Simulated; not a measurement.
**Several settings converged on Mn3GaC (P4mm, 5 atoms in the cell)**

```xyz
5
Lattice="3.9648 0.0000 0.0000 0.0000 3.9648 0.0000 0.0000 0.0000 3.9648" Properties=species:S:1:pos:R:3 pbc="T T T"
Mn     0.0500     1.9824     1.9824
Mn     1.9824     0.0000     1.9824
Mn     1.9824     1.9824     0.0000
Ga     0.0000     0.0000     0.0000
C      1.9824     1.9824     1.9824
```
Moments meant for the start (each program seeds them in its own way; μB, in the order of the atoms Mn Mn Mn Ga C): 4.0 4.0 4.0 0.0 0.0.

Base method: PBEsol, default PAW files made with PBE (plane waves).

Base settings: basis.ecutwfc = 420 eV; kpoints.mp_grid.grid = 7 7 7; hamiltonian.xc = pbesol; hamiltonian.pseudopotentials = {kind: paw} (the program's default PAW files); magnetization.spin_polarized = true; scf.occupations.method = gaussian; scf.occupations.width = 0.1 eV.

The count of work is k-points × plane waves × bands × iterations; it is no time. Core times come from one kind of shared machine, to one figure; runs under 30 s give none.

**The k-point mesh**

The second cell is the first with its lattice scaled by 0.98.

Only quantities that move along the ladder and can be compared are tabulated.

```tsv
kpoints.mp_grid.grid	free energy less the last step's (meV/atom)	energy of the compressed cell less the first (meV/atom)	pressure (GPa)	largest difference of a force vector from the last step's (eV/Å)	net moment (μB/atom)	count of work / last	core time / last (rough)
2 2 2	23.62	-104.43	-17.51	0.022	1.398	0.048	–
4 4 4	2.60	-84.67	-21.12	0.015	1.222	0.15	–
6 6 6	-0.31	-83.61	-20.75	0.002	1.245	0.34	–
7 7 7	-0.05	-84.62	-21.05	0.002	1.229	0.34	0.4
9 9 9	0.06	-84.30	-20.93	0.001	1.236	0.64	0.5
11 11 11	0.00	-84.23	-20.96	0.000	1.234	1.0	1
```

Coarsest kpoints.mp_grid.grid that holds the pressure within 0.5 GPa of the last step, with all finer ones: 4 4 4, at 0.15 of the last step's count of work; the step before is off by 3.5 GPa.

Coarsest kpoints.mp_grid.grid that holds the free energy within 2 meV/atom of the last step, with all finer ones: 6 6 6, at 0.34 of the last step's count of work; the step before is off by 2.6 meV/atom.

Coarsest kpoints.mp_grid.grid that holds the energy of the compressed cell less the first within 0.2 meV/atom of the last step, with all finer ones: 9 9 9; the step before is off by 0.40 meV/atom.

The energy difference between the two cells stays within 1 meV/atom of the last step's from 4 4 4 on, the total only from 6 6 6 on. At 4 4 4 much of the error is common to both cells and cancels. This can't be relied on: at 2 2 2 little of it cancels, and at 6 6 6 and 7 7 7 the difference is further off than the total.

**The k-point mesh at a smearing width of 0.02 eV**

In this ladder: scf.occupations.width = 0.02 eV.

Only quantities that move along the ladder and can be compared are tabulated.

| kpoints.mp_grid.grid | free energy less the last step's (meV/atom) | pressure (GPa) | largest difference of a force vector from the last step's (eV/Å) | net moment (μB/atom) | count of work / last | core time / last (rough) |
|---|---|---|---|---|---|---|
| 3 3 3 | 2.99 | -20.99 | 0.055 | 1.230 | 0.031 | – |
| 5 5 5 | 0.68 | -20.58 | 0.005 | 1.258 | 0.086 | – |
| 8 8 8 | -0.24 | -21.21 | 0.003 | 1.223 | 0.43 | 0.2 |
| 11 11 11 | -0.14 | -21.04 | 0.001 | 1.232 | 0.60 | 0.5 |
| 13 13 13 | 0.00 | -21.17 | 0.000 | 1.225 | 1.0 | 1 |

Coarsest kpoints.mp_grid.grid that holds the forces within 0.01 eV/Å of the last step, with all finer ones: 5 5 5, at 0.086 of the last step's count of work; the step before is off by 0.055 eV/Å.

Coarsest kpoints.mp_grid.grid that holds the pressure within 0.5 GPa of the last step, with all finer ones: 8 8 8, at 0.43 of the last step's count of work and about 0.2 of the last step's time; the step before is off by 0.59 GPa.

Coarsest kpoints.mp_grid.grid that holds the free energy within 0.5 meV/atom of the last step, with all finer ones: 8 8 8, at 0.43 of the last step's count of work and about 0.2 of the last step's time; the step before is off by 0.68 meV/atom.

**The k-point mesh at a smearing width of 0.3 eV**

In this ladder: scf.occupations.width = 0.3 eV.

Only quantities that move along the ladder and can be compared are tabulated.

| kpoints.mp_grid.grid | free energy less the last step's (meV/atom) | pressure (GPa) | largest difference of a force vector from the last step's (eV/Å) | net moment (μB/atom) | count of work / last |
|---|---|---|---|---|---|
| 3 3 3 | -2.40 | -22.40 | 0.036 | 1.138 | 0.033 |
| 5 5 5 | 0.34 | -20.43 | 0.001 | 1.246 | 0.092 |
| 8 8 8 | 0.03 | -20.53 | 0.000 | 1.240 | 0.38 |
| 13 13 13 | 0.00 | -20.52 | 0.000 | 1.241 | 1.0 |

Coarsest kpoints.mp_grid.grid that holds the free energy within 2 meV/atom of the last step, with all finer ones: 5 5 5, at 0.092 of the last step's count of work; the step before is off by 2.4 meV/atom.

Coarsest kpoints.mp_grid.grid that holds the forces within 0.01 eV/Å of the last step, with all finer ones: 5 5 5, at 0.092 of the last step's count of work; the step before is off by 0.036 eV/Å.

Coarsest kpoints.mp_grid.grid that holds the pressure within 0.5 GPa of the last step, with all finer ones: 5 5 5, at 0.092 of the last step's count of work; the step before is off by 1.9 GPa.

On the base run: the starting cell comes from a database of computed structures (which also holds hypothetical and non-ambient phases and stackings), without a prior relaxation at this level. Its lattice was rescaled by up to half a per cent. One atom was moved a little off its site on purpose. The magnetic order is the one reached from the typed start; others were not searched systematically. The program warned that, by what it read of turns of the moments, another magnetic order lies lower. In the base run, with a pressure of about -21 GPa the cell is away from its equilibrium volume at this level. The program's pressure includes its estimate of the finite-basis (Pulay) stress.

Keys are those of the program.
